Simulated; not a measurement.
Start of a relaxation of (BeSe)16/(ZnS)4 zinc blende (001) superlattice on ZnS:

```yaml
crystal:
  lattice:
    - [3.84930, 0.00000, 0.00000]
    - [0.00000, 3.84930, 0.00000]
    - [0.00000, 0.00000, 50.76587]
  atoms:
    - { symbol: Be, position: [0.00000, 0.00000, 0.00000] }
    - { symbol: Se, position: [0.50000, 0.00000, 0.02455] }
    - { symbol: Be, position: [0.50000, 0.50000, 0.04910] }
    - { symbol: Se, position: [0.00000, 0.50000, 0.07365] }
    - { symbol: Be, position: [0.00000, 0.00000, 0.09819] }
    - { symbol: Se, position: [0.50000, 0.00000, 0.12274] }
    - { symbol: Be, position: [0.50000, 0.50000, 0.14729] }
    - { symbol: Se, position: [0.00000, 0.50000, 0.17184] }
    - { symbol: Be, position: [0.00000, 0.00000, 0.19639] }
    - { symbol: Se, position: [0.50000, 0.00000, 0.22094] }
    - { symbol: Be, position: [0.50000, 0.50000, 0.24548] }
    - { symbol: Se, position: [0.00000, 0.50000, 0.27003] }
    - { symbol: Be, position: [0.00000, 0.00000, 0.29458] }
    - { symbol: Se, position: [0.50000, 0.00000, 0.31913] }
    - { symbol: Be, position: [0.50000, 0.50000, 0.34368] }
    - { symbol: Se, position: [0.00000, 0.50000, 0.36823] }
    - { symbol: Be, position: [0.00000, 0.00000, 0.39278] }
    - { symbol: Se, position: [0.50000, 0.00000, 0.41732] }
    - { symbol: Be, position: [0.50000, 0.50000, 0.44187] }
    - { symbol: Se, position: [0.00000, 0.50000, 0.46642] }
    - { symbol: Be, position: [0.00000, 0.00000, 0.49097] }
    - { symbol: Se, position: [0.50000, 0.00000, 0.51552] }
    - { symbol: Be, position: [0.50000, 0.50000, 0.54007] }
    - { symbol: Se, position: [0.00000, 0.50000, 0.56462] }
    - { symbol: Be, position: [0.00000, 0.00000, 0.58916] }
    - { symbol: Se, position: [0.50000, 0.00000, 0.61371] }
    - { symbol: Be, position: [0.50000, 0.50000, 0.63826] }
    - { symbol: Se, position: [0.00000, 0.50000, 0.66281] }
    - { symbol: Be, position: [0.00000, 0.00000, 0.68736] }
    - { symbol: Se, position: [0.50000, 0.00000, 0.71191] }
    - { symbol: Be, position: [0.50000, 0.50000, 0.73645] }
    - { symbol: Se, position: [0.00000, 0.50000, 0.76100] }
    - { symbol: Zn, position: [0.00000, 0.00000, 0.78668] }
    - { symbol: S, position: [0.50000, 0.00000, 0.81349] }
    - { symbol: Zn, position: [0.50000, 0.50000, 0.84029] }
    - { symbol: S, position: [0.00000, 0.50000, 0.86710] }
    - { symbol: Zn, position: [0.00000, 0.00000, 0.89390] }
    - { symbol: S, position: [0.50000, 0.00000, 0.92071] }
    - { symbol: Zn, position: [0.50000, 0.50000, 0.94752] }
    - { symbol: S, position: [0.00000, 0.50000, 0.97432] }
```

Method: PBE (plane waves to 420 eV, PAW). Spin–orbit coupling is left out. Its k-point mesh 6×6×1, Fermi–Dirac width 0.01 eV.

Held fixed: cell quantities a, b, angles; free forces relaxed under 0.02 eV/Å.

What does it relax into, and how much energy is released?

The energy falls by 0.271 eV, and the end has space group Pmm2, which the start had and the run cannot lower.

```yaml
crystal:
  lattice:
    - [3.84930, 0.00000, 0.00000]
    - [0.00000, 3.84930, 0.00000]
    - [0.00000, 0.00000, 50.58626]
  atoms:
    - { symbol: Be, position: [0.00000, 0.00000, 0.99957] }
    - { symbol: Se, position: [0.50000, 0.00000, 0.02411] }
    - { symbol: Be, position: [0.50000, 0.50000, 0.04858] }
    - { symbol: Se, position: [0.00000, 0.50000, 0.07312] }
    - { symbol: Be, position: [0.00000, 0.00000, 0.09764] }
    - { symbol: Se, position: [0.50000, 0.00000, 0.12217] }
    - { symbol: Be, position: [0.50000, 0.50000, 0.14669] }
    - { symbol: Se, position: [0.00000, 0.50000, 0.17122] }
    - { symbol: Be, position: [0.00000, 0.00000, 0.19575] }
    - { symbol: Se, position: [0.50000, 0.00000, 0.22027] }
    - { symbol: Be, position: [0.50000, 0.50000, 0.24480] }
    - { symbol: Se, position: [0.00000, 0.50000, 0.26933] }
    - { symbol: Be, position: [0.00000, 0.00000, 0.29386] }
    - { symbol: Se, position: [0.50000, 0.00000, 0.31838] }
    - { symbol: Be, position: [0.50000, 0.50000, 0.34291] }
    - { symbol: Se, position: [0.00000, 0.50000, 0.36744] }
    - { symbol: Be, position: [0.00000, 0.00000, 0.39196] }
    - { symbol: Se, position: [0.50000, 0.00000, 0.41649] }
    - { symbol: Be, position: [0.50000, 0.50000, 0.44101] }
    - { symbol: Se, position: [0.00000, 0.50000, 0.46554] }
    - { symbol: Be, position: [0.00000, 0.00000, 0.49006] }
    - { symbol: Se, position: [0.50000, 0.00000, 0.51458] }
    - { symbol: Be, position: [0.50000, 0.50000, 0.53911] }
    - { symbol: Se, position: [0.00000, 0.50000, 0.56363] }
    - { symbol: Be, position: [0.00000, 0.00000, 0.58815] }
    - { symbol: Se, position: [0.50000, 0.00000, 0.61267] }
    - { symbol: Be, position: [0.50000, 0.50000, 0.63719] }
    - { symbol: Se, position: [0.00000, 0.50000, 0.66171] }
    - { symbol: Be, position: [0.00000, 0.00000, 0.68622] }
    - { symbol: Se, position: [0.50000, 0.00000, 0.71075] }
    - { symbol: Be, position: [0.50000, 0.50000, 0.73535] }
    - { symbol: Se, position: [0.00000, 0.50000, 0.75948] }
    - { symbol: Zn, position: [0.00000, 0.00000, 0.78961] }
    - { symbol: S, position: [0.50000, 0.00000, 0.81649] }
    - { symbol: Zn, position: [0.50000, 0.50000, 0.84342] }
    - { symbol: S, position: [0.00000, 0.50000, 0.87031] }
    - { symbol: Zn, position: [0.00000, 0.00000, 0.89721] }
    - { symbol: S, position: [0.50000, 0.00000, 0.92411] }
    - { symbol: Zn, position: [0.50000, 0.50000, 0.95101] }
    - { symbol: S, position: [0.00000, 0.50000, 0.97818] }
```
